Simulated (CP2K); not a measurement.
**Several settings converged on MgAl₂Ge₂ (P3m1, 5 atoms in the cell)**

```
CELL_PARAMETERS angstrom
      4.10584     0.00000     0.00000
     -2.05292     3.55576     0.00000
      0.00000     0.00000     6.77438
ATOMIC_POSITIONS crystal
  Mg 0.00000 0.00000 0.00738
  Al 0.66667 0.33333 0.36759
  Al 0.33333 0.66667 0.63241
  Ge 0.66667 0.33333 0.75695
  Ge 0.33333 0.66667 0.24305
```

Base method: CP2K with PBEsol, GPW, DZVP-MOLOPT-SR-GTH basis, GTH-PBE potentials (GTH_POTENTIALS).

Base settings: CUTOFF = 1000 Ry; REL_CUTOFF = 50 Ry; SMEAR/METHOD = FERMI_DIRAC; ELECTRONIC_TEMPERATURE = 1160.45 K; KPOINTS/SCHEME = MACDONALD 3 3 2 0 0 0.25; XC_FUNCTIONAL = PBE:PBESOL; Mg/BASIS_SET = DZVP-MOLOPT-SR-GTH-q10; Mg/POTENTIAL = GTH-PBE-q10; Al/BASIS_SET = DZVP-MOLOPT-SR-GTH-q3; Al/POTENTIAL = GTH-PBE-q3.

Core times come from one kind of shared machine, to one figure; runs under 30 s give none.

**The cutoff of the density grid**

The mesh stays at the base's, so the ladder's end is converged at best in this setting alone.

Only quantities that move along the ladder and can be compared are tabulated.

```tsv
CUTOFF	free energy less the last step's (meV/atom)	largest difference of a force vector from the last step's (eV/Å)	core time / last (rough)
1000 Ry	-3.74	0.040	0.2
1100 Ry	-4.43	0.040	0.3
2000 Ry	-0.04	0.056	0.6
2400 Ry	0.00	0.000	1
```

Coarsest CUTOFF that holds the free energy within 2 meV/atom of the last step, with all finer ones: 2000 Ry; the step before is off by 4.4 meV/atom.

Coarsest CUTOFF that holds the forces within 0.02 eV/Å: not settled: the last two steps still differ by 0.056 eV/Å, over half the tolerance, so the ladder does not show it.

**The setting basis**

Level: DFT PBEsol, GPW, GTH-PBE potentials, from POTENTIAL_UZH for the MOLOPT-PBE sets and from GTH_POTENTIALS for the MOLOPT-SR sets.

Moved along: Mg/BASIS_SET, Al/BASIS_SET, Ge/BASIS_SET, ADDED_MOS, Mg/POTENTIAL.

The mesh stays at the base's, so the ladder's end is converged at best in this setting alone.

The sets are ordered by size and need not be nested. The rows with Mg q2 keep only two valence electrons on Mg, against ten in the q10 rows, so differences between rows can also come from the potentials, not from the basis alone.

Only quantities that move along the ladder and can be compared are tabulated.

```csv
basis (functions),pressure (GPa),largest difference of a force vector from the last step's (eV/Å),core time / last (rough)
SZV-MOLOPT-SR-GTH-q10; SZV-MOLOPT-SR-GTH-q3; SZV-MOLOPT-SR-GTH-q4 (21),5.46,0.930,–
DZVP-MOLOPT-PBE-GTH-q10; DZVP-MOLOPT-PBE-GTH-q3; DZVP-MOLOPT-PBE-GTH-q4 (61),2.27,0.157,–
DZVP-MOLOPT-SR-GTH-q10; DZVP-MOLOPT-SR-GTH-q3; DZVP-MOLOPT-SR-GTH-q4 (61),2.33,0.121,0.2
TZVP-MOLOPT-SR-GTH-q2; TZVP-MOLOPT-SR-GTH-q3; TZVP-MOLOPT-SR-GTH-q4 (74),2.29,0.134,–
TZVP-MOLOPT-PBE-GTH-q10; TZVP-MOLOPT-PBE-GTH-q3; TZVP-MOLOPT-PBE-GTH-q4 (78),2.00,0.092,0.4
TZV2P-MOLOPT-SR-GTH-q2; TZV2P-MOLOPT-SR-GTH-q3; TZV2P-MOLOPT-SR-GTH-q4 (97),2.31,0.113,0.4
TZV2P-MOLOPT-PBE-GTH-q10; TZV2P-MOLOPT-PBE-GTH-q3; TZV2P-MOLOPT-PBE-GTH-q4 (134),1.51,0.000,1
```

Coarsest basis (functions) that holds the forces within 0.02 eV/Å: not settled: the last two steps still differ by 0.11 eV/Å, over half the tolerance, so the ladder does not show it.

Coarsest basis (functions) that holds the pressure within 1 GPa: not settled: the last two steps still differ by 0.80 GPa, over half the tolerance, so the ladder does not show it.

Two neighbours can agree and both be off: DZVP-MOLOPT-PBE-GTH-q10; DZVP-MOLOPT-PBE-GTH-q3; DZVP-MOLOPT-PBE-GTH-q4 (61) and DZVP-MOLOPT-SR-GTH-q10; DZVP-MOLOPT-SR-GTH-q3; DZVP-MOLOPT-SR-GTH-q4 (61) differ by 0.06 GPa in the pressure, yet lie about 0.8 GPa from the last step.

**The setting rel cutoff**

The mesh stays at the base's, so the ladder's end is converged at best in this setting alone.

Only quantities that move along the ladder and can be compared are tabulated.

```tsv
REL_CUTOFF	free energy less the last step's (meV/atom)	pressure (GPa)	largest difference of a force vector from the last step's (eV/Å)	core time / last (rough)
20 Ry	-6.36	2.63	0.055	–
30 Ry	-0.41	2.36	0.042	0.5
40 Ry	-0.01	2.33	0.001	0.6
50 Ry	0.00	2.33	0.000	0.5
60 Ry	0.00	2.33	0.000	0.5
80 Ry	0.00	2.33	0.000	–
100 Ry	0.00	2.33	0.000	1
```

Coarsest REL_CUTOFF that holds the forces within 0.02 eV/Å of the last step, with all finer ones: 40 Ry; the step before is off by 0.042 eV/Å.

Coarsest REL_CUTOFF that holds the pressure within 0.1 GPa of the last step, with all finer ones: 30 Ry; the step before is off by 0.30 GPa.

Coarsest REL_CUTOFF that holds the free energy within 5 meV/atom of the last step, with all finer ones: 30 Ry; the step before is off by 6.4 meV/atom.

On the base run: the starting cell comes from a database of computed structures (which also holds hypothetical and non-ambient phases and stackings), without a prior relaxation at this level. Its lattice was rescaled by up to half a per cent. One atom was moved a little off its site on purpose. Values carry the incompleteness of an atom-centred basis. The potentials were made for another functional than the one used. Without a gap this mesh is coarse (it stands for a supercell whose shortest vector is 12 Å).

Left out of this page: 14 runs of the series unsound by tests on forces, stress, charge or solver warnings.
